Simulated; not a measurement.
**A computed series for SrCoO3: pressure series**

Consider SrCoO$_{3}$ in the cubic perovskite structure (space group Pm-3m, No. 221; a = 3.769 Å; ferromagnetic).

Cell and atoms are relaxed at each pressure.

All numbers come from DFT with PBEsol, PAW potentials and a 420 eV plane-wave cutoff, spin-orbit coupling left out.

```
pressure (GPa)  volume per atom (Å³/atom)
--------------  -------------------------
-1                                 10.774
0                                  10.711
0.3                                     ?
0.7                                10.670
1.5                                10.621
3                                  10.535
5                                  10.425
7.5                                10.297
10                                 10.177
```

Task: Fit the third-order Birch–Murnaghan form P(V) = (3B₀/2)[(V₀/V)^(7/3) − (V₀/V)^(5/3)]·[1 + (3/4)(B₀′ − 4)((V₀/V)^(2/3) − 1)] (squares taken in P) to the rows shown and predict the withheld row.

Result: Least squares on the printed values gives V₀ = 10.712 Å³/atom, B₀ = 173 GPa, B₀′ = 4.6; this predicts 10.693 Å³/atom, and the run gives 10.694 Å³/atom, in agreement.

Load acts through the strain it causes; cell and atoms are relaxed under it. Whether these cells are dynamically stable was not tested. No other phases were tried under pressure. No Hubbard U is applied and the magnetic state is the run's own (SrCoO3 ferromagnetic); other magnetic orders, which need larger cells, were not tried and can change the gap. Many cubic perovskites are stable only at high temperature; tilts and polar distortions were not tested.
